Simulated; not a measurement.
Consider MoP (space group P-6m2, No. 187; relaxed with 0.1 eV smearing).

```
CELL_PARAMETERS angstrom
      3.24221     0.00000     0.00000
     -1.62110     2.80783     0.00000
      0.00000     0.00000     3.19418
ATOMIC_POSITIONS crystal
  Mo 0.00000 0.00000 0.00000
  P  0.66667 0.33333 0.50000
```

Cartesian axes are those of the cell as printed.

Method: PBE, no spin-orbit coupling.

One thing is altered: the cell is stretched by 2.36 % along y with no lateral relaxation; the atoms relax in the strained cell.

Task: Predict the stress tensor and what it implies for the stiffness.

Result: Stress of the strained cell less that of the base (GPa, compression positive):
```
   -2.6     0.0     0.0
    0.0    -7.5     0.0
    0.0     0.0    -3.4
```

Then −Δσ_ii/ε with ε = 0.0236 gives secant stiffness values (nonlinear terms included at this strain): C22 ≈ 316 GPa, C12 ≈ 109 GPa and C23 ≈ 143 GPa.

As a check, the harmonic strain energy −½ V₀ Δσ:ε is 8.0 meV/atom; the computed energy rise is 8.2 meV/atom.

Stability against distortions was not tested. The final runs are not spin-polarised.
